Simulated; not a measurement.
Effect of S → Te on TiS2

Start from TiS₂ in the CdI2 type structure (space group P-3m1, No. 164; a = 3.4100 Å, c = 5.7407 Å; layered, stacked along the Cartesian z axis).

It is then changed as follows: every S is replaced by Te; the structure is relaxed again.

Level of theory: r2SCAN+rVV10 (PAW; 500 eV plane waves; no SOC). Settings: 14×14×7 k-points, 0.05 eV Fermi–Dirac smearing, for the changed cell.

The volume per atom goes up by 8.02 Å³ (19.27 Å³ → 27.29 Å³) and the lattice parameter a grows by 0.374 Å (3.410 Å → 3.784 Å). The c/a ratio rises by 0.061, from 1.684 to 1.745 and the space group stays P-3m1 (No. 164). The shortest interatomic distance goes up by 0.346 Å, from 2.419 Å to 2.765 Å and the band gap becomes zero (base: 0.13 eV).

Final structure:

```yaml
crystal:
  lattice:
    - [3.78395, 0.00000, 0.00000]
    - [-1.89198, 3.27700, 0.00000]
    - [0.00000, 0.00000, 6.60160]
  atoms:
    - { symbol: Ti, position: [0.00000, 0.00000, 0.00000] }
    - { symbol: Te, position: [0.33333, 0.66667, 0.25685] }
    - { symbol: Te, position: [0.66667, 0.33333, 0.74315] }
```

No phonon test of stability was made. The final runs are not spin-polarised. A zero or small gap of TiS2 can be the functional's error rather than a property of the material.
